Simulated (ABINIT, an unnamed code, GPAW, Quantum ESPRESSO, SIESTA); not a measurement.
**CoBiO3 (P4mm, 5 atoms in the cell) computed with different codes at matched settings**

Self-consistent single point.

```yaml
crystal:
  lattice:
    - [3.71587, 0.00000, 0.00000]
    - [0.00000, 3.71587, 0.00000]
    - [0.00000, 0.00000, 4.01158]
  atoms:
    - { symbol: Co, position: [0.50000, 0.50000, 0.62281] }
    - { symbol: Bi, position: [0.00000, 0.00000, 0.05096] }
    - { symbol: O, position: [0.50000, 0.00000, 0.69608] }
    - { symbol: O, position: [0.00000, 0.50000, 0.69608] }
    - { symbol: O, position: [0.50000, 0.50000, 0.16257] }
```

Shared settings, as the unnamed code writes them: kpoints.mp_grid.grid = 5 5 5; scf.occupations.method = fermi_dirac; scf.occupations.width = 0.0073 Ry. Potentials and cutoffs stand in the table.

```tsv
code	model	pressure (GPa)	largest force (eV/Å)	cutoff
Quantum ESPRESSO	PBEsol, SSSP 1.1.2 efficiency (PBE) pseudopotentials	-0.35	0.158	55 Ry
SIESTA	GGA PBEsol, numerical atomic orbitals DZP, PseudoDojo PBEsol standard norm-conserving potentials (rewritten from UPF to PSML)	1.58	0.719	grid 400 Ry
unnamed code	PBEsol, PAW files made with PBE	-0.30	0.129	default
GPAW	PBEsol, GPAW PAW datasets PBEsol (made by gpaw-setup)	–	0.264	950 eV
ABINIT	PBEsol, PAW (JTH v2.0 PBE PAW, files made for PBE)	-0.24	0.170	30 Ha
```

Size of the force on each atom (eV/Å): Sizes of forces hide their directions.

```json
[
 {"code": "Quantum ESPRESSO", "Co1": "0.084", "Bi2": "0.158", "O3": "0.016", "O4": "0.016", "O5": "0.107"},
 {"code": "SIESTA", "Co1": "0.252", "Bi2": "0.719", "O3": "0.040", "O4": "0.040", "O5": "0.398"},
 {"code": "unnamed code", "Co1": "0.072", "Bi2": "0.125", "O3": "0.038", "O4": "0.038", "O5": "0.129"},
 {"code": "GPAW", "Co1": "0.011", "Bi2": "0.073", "O3": "0.101", "O4": "0.101", "O5": "0.264"},
 {"code": "ABINIT", "Co1": "0.048", "Bi2": "0.139", "O3": "0.039", "O4": "0.039", "O5": "0.170"}
]
```

A dash marks a value that a program does not give, or that is left out as unsure.

On the unnamed code's run: spin-orbit coupling is off. Spin polarisation is off, so a magnetic state, if there is one, cannot be reached.

The spread over the programs that give each value: pressure within 1.93 GPa; largest force within 0.590 eV/Å.

SIESTA uses small atom-centred bases, whose incompleteness enters pressures, forces and empty levels differently from a plane-wave cutoff. The unnamed code's pressure is given at a fixed set of plane waves, as the other plane-wave codes print theirs; with its correction for the finite basis it is 0.16 GPa (the shift of 0.47 GPa shows how far the cutoff is from converged). The pressure of GPAW is left out: its cutoff lies under the one at which its stress was checked. In the pressure, SIESTA (by 1.89) lies more than 1 GPa from the median of the plane-wave programs. In the force vectors, SIESTA (by 0.587) and GPAW (by 0.114) lie more than 0.08 eV/Å from the median of the plane-wave programs.

On the base mesh (9 9 9) the same programs gave: the unnamed code pressure -0.34 GPa; Quantum ESPRESSO pressure -0.38 GPa; ABINIT pressure -0.27 GPa; SIESTA pressure 1.55 GPa.

The starting cell comes from a database of computed structures (which also holds hypothetical and non-ambient phases and stackings), without a prior relaxation at this level. Its lattice was rescaled by a random factor within 2.5 % of one.

Left out of this page: CP2K (on another mesh); FLEUR (not drawn, or without a comparable value).

Keys are those of the unnamed code.
